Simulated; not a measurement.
Zinc-blende ZnO (metastable phase), treated with revPBE (PAW).

Settings: plane-wave cutoff 520 eV, 12×12×12 k mesh, Fermi–Dirac smearing 0.01 eV, scalar-relativistic PAW data made under PBE.

Computed points:

| V (Å³/atom) | E − E_lowest (meV/atom) | P (GPa) |
|---|---|---|
| 11.865 | 19.00 | 8.50 |
| 12.118 | 8.13 | 5.35 |
| 12.370 | 1.96 | 2.53 |
| 12.622 | 0.00 | 0.00 |
| 12.875 | 1.82 | -2.27 |
| 13.127 | 7.02 | -4.30 |
| 13.380 | 15.26 | -6.12 |

Task: What bulk modulus B0 and pressure derivative B′ does a third-order Birch–Murnaghan fit give?

Result: V0 = 12.623 Å³/atom, B0 = 120 GPa, B′ = 4.5 (fit to the energies at full precision).

Note: the relaxation could not lower the start's symmetry, so the cell can be a saddle point above a distorted one.

The computed numbers hold no vibrational or temperature effects.

Computing time: roughly 40 core-seconds.
